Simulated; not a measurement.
**Short convergence ladders for a (100) slab of MgSe (cut from a parent of space group no. 225; 8 atoms in the cell)**

```xyz
8
Lattice="3.8801 0.0000 0.0000 -3.8801 3.8801 0.0000 0.0000 0.0000 22.2309" Properties=species:S:1:pos:R:3 pbc="T T T"
Mg     0.0000     0.0000     9.7436
Mg    -1.9401     1.9401     7.0000
Mg     0.0000     0.0000    15.2309
Mg    -1.9401     1.9401    12.4873
Se     0.0000     0.0000     7.0000
Se    -1.9401     1.9401     9.7436
Se     0.0000     0.0000    12.4873
Se    -1.9401     1.9401    15.2309
```

Base method: PBE, PAW files (plane waves).

Base settings: basis.ecutwfc = 420 eV; kpoints.mp_grid.grid = 7 7 1; hamiltonian.xc = pbe; hamiltonian.pseudopotentials = {kind: paw} (the program's default PAW files); scf.occupations.method = fermi_dirac; scf.occupations.width = 0.02 eV.

The count of work is k-points × plane waves × bands × iterations; it is no time. Core times come from one kind of shared machine, to one figure; runs under 30 s give none.

**The vacuum**

The mesh stays at the base's, so the ladder's end is converged at best in this setting alone.

Only quantities that move along the ladder and can be compared are tabulated.

| vacuum between outermost atoms (Å) | free energy less the last step's (meV/atom) | largest difference of a force vector from the last step's (eV/Å) | gap on the mesh (eV) | count of work / last |
|---|---|---|---|---|
| 3.0 | -81.80 | 0.705 | 1.821 | 0.26 |
| 4.0 | -22.39 | 0.258 | 1.925 | 0.35 |
| 5.0 | -4.55 | 0.051 | 1.873 | 0.38 |
| 6.0 | -1.07 | 0.010 | 1.909 | 0.37 |
| 7.0 | -0.28 | 0.003 | 1.953 | 0.44 |
| 8.0 | -0.07 | 0.001 | 1.987 | 0.42 |
| 10.0 | 0.00 | 0.000 | 1.995 | 0.48 |
| 12.0 | 0.00 | 0.000 | 1.995 | 0.53 |
| 14.0 | 0.00 | 0.000 | 1.995 | 0.58 |
| 17.0 | 0.00 | 0.000 | 1.995 | 0.66 |
| 20.0 | 0.00 | 0.000 | 1.995 | 0.74 |
| 25.0 | 0.00 | 0.000 | 1.995 | 0.87 |
| 30.0 | 0.00 | 0.000 | 1.995 | 1.0 |

Smallest vacuum between outermost atoms (Å) that holds the forces within 0.005 eV/Å of the last step, with all finer ones: 7.0, at 0.44 of the last step's count of work; the step before is off by 0.010 eV/Å.

Smallest vacuum between outermost atoms (Å) that holds the free energy within 2 meV/atom of the last step, with all finer ones: 6.0, at 0.37 of the last step's count of work; the step before is off by 4.5 meV/atom.

Smallest vacuum between outermost atoms (Å) that holds the gap on the mesh within 0.02 eV of the last step, with all finer ones: 8.0, at 0.42 of the last step's count of work; the step before is off by 0.042 eV.

**The plane-wave cutoff**

The mesh stays at the base's, so the ladder's end is converged at best in this setting alone.

Only quantities that move along the ladder and can be compared are tabulated.

| basis.ecutwfc | free energy less the last step's (meV/atom) | largest difference of a force vector from the last step's (eV/Å) | gap on the mesh (eV) | count of work / last |
|---|---|---|---|---|
| 210 eV | 1912.94 | 0.017 | 2.020 | 0.13 |
| 250 eV | 360.87 | 0.007 | 2.020 | 0.16 |
| 295 eV | 41.65 | 0.001 | 2.004 | 0.21 |
| 355 eV | 1.49 | 0.001 | 1.996 | 0.27 |
| 420 eV | 0.42 | 0.000 | 1.995 | 0.36 |
| 505 eV | 0.12 | 0.000 | 1.995 | 0.46 |
| 630 eV | 0.04 | 0.000 | 1.995 | 0.65 |
| 840 eV | 0.00 | 0.000 | 1.995 | 1.0 |

Coarsest basis.ecutwfc that holds the forces within 0.01 eV/Å of the last step, with all finer ones: 250 eV, at 0.16 of the last step's count of work; the step before is off by 0.017 eV/Å.

Coarsest basis.ecutwfc that holds the gap on the mesh within 0.01 eV of the last step, with all finer ones: 295 eV, at 0.21 of the last step's count of work; the step before is off by 0.025 eV.

Coarsest basis.ecutwfc that holds the free energy within 5 meV/atom of the last step, with all finer ones: 355 eV, at 0.27 of the last step's count of work; the step before is off by 42 meV/atom.

**The depth of the relaxed slab**

On the (100) slab of MgSe (cut from a parent of space group no. 225; 4 atoms in the cell), and deeper slabs.

In this ladder: relax = atoms; relax.f_tol = 0.02 eV/Å.

Surface energy = (E_slab − N e_bulk)/2A, with e_bulk from the bulk crystal on its finest mesh (256 k-points); errors per atom of slab and bulk, whose meshes differ, grow with N.

The mesh stays at the base's, so the ladder's end is converged at best in this setting alone.

Only quantities that move along the ladder and can be compared are tabulated.

| atoms | surface energy (J/m²) | gap on the mesh (eV) | relaxation steps | core time / last (rough) |
|---|---|---|---|---|
| 4 | 0.248 | 2.390 | 5 | – |
| 12 | 0.304 | 2.081 | 5 | 0.4 |
| 16 | 0.305 | 1.980 | 5 | 0.8 |
| 20 | 0.305 | 1.924 | 4 | 1 |

Smallest size that holds the gap on the mesh within 0.1 eV: not settled: the last two steps still differ by 0.056 eV, over half the tolerance, so the ladder does not show it.

Smallest size that holds the surface energy within 0.05 J/m² of the last step, with all finer ones: 12, at about 0.4 of the last step's time; the step before is off by 0.057 J/m².

On the base run: the starting cell has typed, rounded lattice constants, without a prior relaxation at this level. The slab is cut from that crystal, and its faces are unrelaxed. Its lattice was rescaled by up to half a per cent. Spin polarisation is off, though cut faces can carry moments; a gap of a slab can lie between surface states. Another mesh or the band path of this cell gives a smaller gap, so this value is not converged in the mesh.

Keys are those of the program.
